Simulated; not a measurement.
# Ni3Sn4 under a change: tensor shear ε_xy = +0.62 %

The parent structure is Ni3Sn4 (space group C2/m, No. 12; non-magnetic).

```yaml
crystal:
  lattice:
    - [6.15365, -2.04983, 0.00000]
    - [6.15365, 2.04983, 0.00000]
    - [-1.37363, 0.00000, 5.08993]
  atoms:
    - { symbol: Ni, position: [0.00000, 0.00000, 0.00000] }
    - { symbol: Ni, position: [0.78393, 0.78393, 0.66394] }
    - { symbol: Ni, position: [0.21607, 0.21607, 0.33606] }
    - { symbol: Sn, position: [0.57245, 0.57245, 0.31293] }
    - { symbol: Sn, position: [0.42755, 0.42755, 0.68707] }
    - { symbol: Sn, position: [0.82848, 0.82848, 0.18808] }
    - { symbol: Sn, position: [0.17152, 0.17152, 0.81192] }
```

Cartesian axes are those of the cell as printed.

Perturbation: a pure shear with ε_xy = ε_yx = 0.0062, atoms relaxed at fixed cell.

All numbers come from PBE/PAW, no SOC, earlier PAW set. Settings: 11×11×8 k-points, 0.05 eV Fermi–Dirac smearing.

```csv
quantity,base,changed,shift
volume per atom,18.34 Å³,18.34 Å³,0.00 Å³
space group,C2/m (No. 12),P-1 (No. 2),–
shortest interatomic distance,255.5 pm,255.6 pm,+0.02 pm
energy relative to the base (free energy F),0 meV/atom,+0.4 meV/atom,+0.4 meV/atom
"pressure (mean of the normal stresses, compression positive)",0.0 GPa,0.0 GPa,0.0 GPa
band gap,zero,zero,–
"stress (xx, yy, zz, yz, xz, xy; compression positive) (rough)",–,"(0.0, 0.0, 0.0, -0.1, 0.0, -0.6) GPa",–
```

Cost of the whole job for the changed cell (relaxation, final SCF and bands): about 9 core-minutes (a rough figure).

Without a gap, meshes like the base's 11×11×8 leave anisotropic stresses uncertain by several tenths of a GPa, and small strain energies with them. The cells carry an imposed strain or load. Stability against distortions was not tested. Seeded moments were not kept for the base. All final runs are without spin polarisation.
